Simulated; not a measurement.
```xyz
42
Lattice="2.5605 0.0000 0.0000 -1.2802 2.2174 0.0000 0.0000 0.0000 44.0622" Properties=species:S:1:pos:R:3 pbc="T T T"
B      0.0000     0.0000    -0.0025
N      0.0000     0.0000     1.5800
B      0.0000     2.9566     2.1055
N      0.0000     2.9566     3.6747
B      0.0000     1.4783     4.1979
N      0.0000     1.4783     5.7681
B      0.0000     0.0000     6.2908
N      0.0000     0.0000     7.8607
B      0.0000     2.9566     8.3878
N      0.0000     2.9566     9.9703
B      0.0000     0.0000    10.4958
N      0.0000     0.0000    12.0651
B      0.0000     1.4783    12.5880
N      0.0000     1.4783    14.1578
B      0.0000     2.9566    14.6849
N      0.0000     2.9566    16.2674
B      0.0000     1.4783    16.7929
N      0.0000     1.4783    18.3622
B      0.0000     0.0000    18.8853
N      0.0000     0.0000    20.4555
B      0.0000     2.9566    20.9782
N      0.0000     2.9566    22.5481
B      0.0000     1.4783    23.0752
N      0.0000     1.4783    24.6577
B      0.0000     2.9566    25.1832
N      0.0000     2.9566    26.7525
B      0.0000     0.0000    27.2754
N      0.0000     0.0000    28.8452
B      0.0000     1.4783    29.3723
N      0.0000     1.4783    30.9548
B      0.0000     0.0000    31.4804
N      0.0000     0.0000    33.0496
B      0.0000     2.9566    33.5727
N      0.0000     2.9566    35.1429
B      0.0000     1.4783    35.6656
N      0.0000     1.4783    37.2355
B      0.0000     0.0000    37.7626
N      0.0000     0.0000    39.3451
B      0.0000     1.4783    39.8706
N      0.0000     1.4783    41.4399
B      0.0000     2.9566    41.9628
N      0.0000     2.9566    43.5326
```

Method: PBE (plane waves to 420 eV, PAW). Spin–orbit coupling is left out; PBE gaps are too small against experiment. Its k-point mesh 9×9×1, Fermi–Dirac width 0.01 eV.

### Question
Which polytype is this, and how does it compare with the cubic form?

### Answer
BN 21R (hccchcc), stacking ACBACABCBACBCABACBABC, hexagonality 29 %, space group R3m (a stacking that need not occur in nature); +4.0 meV/atom against 3C, layer spacing over a = 0.8195 (ideal 0.8165).
